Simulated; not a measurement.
The parent structure is Ag in the fcc (Cu type) structure (space group Fm-3m, No. 225; a = 4.149 Å).

(Cell as relaxed with PBE.)

Levels (PAW): PBE (420 eV, no spin-orbit coupling); r2SCAN (500 eV, no spin-orbit coupling).

Each level relaxes its own structure.

```csv
base,PBE,r2SCAN
volume per atom,17.85 Å³,17.30 Å³
lattice parameter a,4.149 Å,4.105 Å
band gap,zero,zero
```

One thing is altered: Cu replaces 75.0 % of the Ag, ordered in a cell of 4 atoms (starting symmetry Cmmm) and fully relaxed.

| quantity | PBE | r2SCAN |
|---|---|---|
| shortest interatomic distance | 2.665 Å | 2.629 Å |
| mixing energy (to 0.01 eV only: unlike meshes or grids) | +0.10 eV/atom | +0.12 eV/atom |
| band gap | zero | zero |

PBE's shortest interatomic distance lies 0.0369 Å above r2SCAN's (1.4 %); PBE's mixing energy lies 0.02 eV/atom below r2SCAN's; the two agree on the band gap. Neither level is exact; r2SCAN is the comparison here, not a measurement.

These are small ordered cells, not random alloys; other orderings at the same x differ. Stability against distortions was not tested. The final runs are not spin-polarised.
